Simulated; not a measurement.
**Formation energy of VSi2 (P6₂22) from the elements: levels of theory**

Subject: the formation energy of VSi2 (P6₂22) from the elements. Reaction: 2 Si (diamond) + V (bcc) → VSi2 (P6₂22). A negative value means that the right-hand side lies lower. The value is per atom of the solid.

VSi2 (P6₂22), 9 atoms in the cell; spin state with PBE: no moments. Conventional cell: a = 4.5649 Å, b = 4.5649 Å, c = 6.3683 Å, α = 90.00°, β = 90.00°, γ = 120.00°.

Method: PAW, neutral cells at 0 K with nuclei at rest, on structures from PBE. The program runs with its default PAW set. Other levels take these structures. The lattices are those relaxed with PBE, so at other levels the solids can be strained, which adds to the spread. A dispersion term (D3(BJ), or D4 for r2SCAN) was computed beside these levels and is taken off wherever the name lacks it.

```json
[
 {"Functional": "PBE", "value (eV/atom)": "-0.48"},
 {"Functional": "PBE+D3(BJ)", "value (eV/atom)": "-0.61"},
 {"Functional": "LDA", "value (eV/atom)": "-0.58"},
 {"Functional": "PBEsol", "value (eV/atom)": "-0.59"},
 {"Functional": "RPBE", "value (eV/atom)": "(withheld)"}
]
```

Problem. Fill in the missing entries.

Solution. 
- RPBE, value (eV/atom): -0.45

The levels span 0.16 eV/atom, from PBE+D3(BJ) (-0.61) to RPBE (-0.45).
